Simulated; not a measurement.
Subject: the energy of configuration A over configuration B. The value is E(A) − E(B).

Cell A: a slab of Na (bcc, Im-3m) cut along (110), 38 atoms, rhombic cell of 10.91 Å (112.2 Å²), symmetry P1 within 0.02 Å, 13.8 Å thick under 13 Å of vacuum, in-plane vectors held at the crystal's; planes from bottom to top: Na9 × 4 | N × 2; added, foreign or displaced atoms, above the top plane: N2 with no bond to the solid, its nearest contact N···Na 4.35 Å; spin state with PBE: run without spin, k-point mesh 4×4×1.
```
Na18N
1.0
   10.90954     0.00000     0.00000
   -3.63651    10.28561     0.00000
    0.00000     0.00000    26.99225
Na N
36 2
Direct
  0.16435   0.16602   0.29330
  0.99761   0.99934   0.40172
  0.16423   0.16645   0.51131
  0.99674   0.99907   0.61939
  0.16438   0.49934   0.29346
  0.99753   0.33264   0.40187
  0.16403   0.49967   0.51148
  0.99728   0.33255   0.61993
  0.16452   0.83269   0.29385
  0.99762   0.66604   0.40228
  0.16406   0.83316   0.51205
  0.99663   0.66551   0.62018
  0.49763   0.16572   0.29369
  0.33104   0.99962   0.40232
  0.49748   0.16655   0.51205
  0.33050   0.00016   0.62066
  0.49763   0.49903   0.29308
  0.33103   0.33297   0.40168
  0.49765   0.50010   0.51123
  0.33097   0.33381   0.61962
  0.49776   0.83239   0.29334
  0.33105   0.66631   0.40190
  0.49741   0.83325   0.51156
  0.33044   0.66666   0.61993
  0.83103   0.16601   0.29340
  0.66421   0.99915   0.40182
  0.83064   0.16579   0.51146
  0.66385   0.99992   0.62008
  0.83103   0.49932   0.29372
  0.66410   0.33241   0.40214
  0.83048   0.49895   0.51174
  0.66419   0.33336   0.62045
  0.83119   0.83270   0.29319
  0.66418   0.66576   0.40146
  0.83027   0.83219   0.51114
  0.66379   0.66661   0.61986
  0.06456   0.01344   0.80292
  0.12698   0.00537   0.77181
```

Cell B: a slab of Na (bcc, Im-3m) cut along (110), 38 atoms, rhombic cell of 10.91 Å (112.2 Å²), symmetry Cmm2 within 0.02 Å, 12.8 Å thick under 15 Å of vacuum, in-plane vectors held at the crystal's; planes from bottom to top: Na9 × 4 | N × 2; added, foreign or displaced atoms, above the top plane: N2 bound through N to 1 Na at 2.71 Å; spin state with PBE: run without spin, k-point mesh 4×4×1.
```
CELL_PARAMETERS angstrom
     10.90954     0.00000     0.00000
     -3.63651    10.28561     0.00000
      0.00000     0.00000    28.08421
ATOMIC_POSITIONS crystal
  Na 0.16506 0.16506 0.28668
  Na 0.00000 0.00000 0.39159
  Na 0.16386 0.16386 0.49836
  Na 0.00000 0.00000 0.60487
  Na 0.16622 0.49865 0.28435
  Na 0.99724 0.33224 0.38837
  Na 0.16683 0.49937 0.49308
  Na 0.00274 0.33502 0.59734
  Na 0.16773 0.83227 0.28374
  Na 0.00276 0.66776 0.38837
  Na 0.16710 0.83290 0.49438
  Na 0.99726 0.66498 0.59734
  Na 0.49865 0.16622 0.28435
  Na 0.33224 0.99724 0.38837
  Na 0.49937 0.16683 0.49308
  Na 0.33502 0.00274 0.59734
  Na 0.50000 0.50000 0.28789
  Na 0.32918 0.32918 0.39138
  Na 0.50000 0.50000 0.49543
  Na 0.33660 0.33660 0.60026
  Na 0.50135 0.83378 0.28435
  Na 0.33506 0.66494 0.38797
  Na 0.50063 0.83317 0.49308
  Na 0.33183 0.66817 0.59768
  Na 0.83227 0.16773 0.28374
  Na 0.66776 0.00276 0.38837
  Na 0.83290 0.16710 0.49438
  Na 0.66498 0.99726 0.59734
  Na 0.83378 0.50135 0.28435
  Na 0.66494 0.33506 0.38797
  Na 0.83317 0.50063 0.49308
  Na 0.66817 0.33183 0.59768
  Na 0.83494 0.83494 0.28668
  Na 0.67082 0.67082 0.39138
  Na 0.83614 0.83614 0.49836
  Na 0.66340 0.66340 0.60026
  N  0.00000 0.00000 0.70134
  N  0.00000 0.00000 0.74081
```

All numbers come from an electronic-structure code, plane waves with PAW, the program's default PAW set, cutoff 420 eV, 500 eV for r2SCAN. The structures are at rest with PBE, within the held lattices; other levels are single points on them. Neutral cells; Fermi-Dirac smearing of at most 0.10 eV in the solids, energies taken to zero width. The lattices are those relaxed with PBE, so at other levels the solids can be strained, which adds to the spread. Larger cells are relaxed from a start prepared with the learned potential CHGNet, on a coarser mesh till forces fall under 0.03 eV/Å, which some starts already meet. A dispersion term (D3(BJ), or D4 for r2SCAN) was computed beside these levels and is taken off wherever the name lacks it. No zero-point or thermal terms. Cells are local rest points, mostly with their start's symmetry. Values are for these cell sizes. Cell B has symmetry Cmm2 within 0.02 Å and got no random move, so less symmetric positions, which may lie lower, weren't tried.

What value does PBE give?

0.02 eV for A less B, too close to call.

How does the value move with the functional?


```
Functional  value (eV)  less PBE
----------  ----------  --------
r2SCAN            0.02      0.00
```

The levels shown span only 0.00 eV, too little to tell them apart.
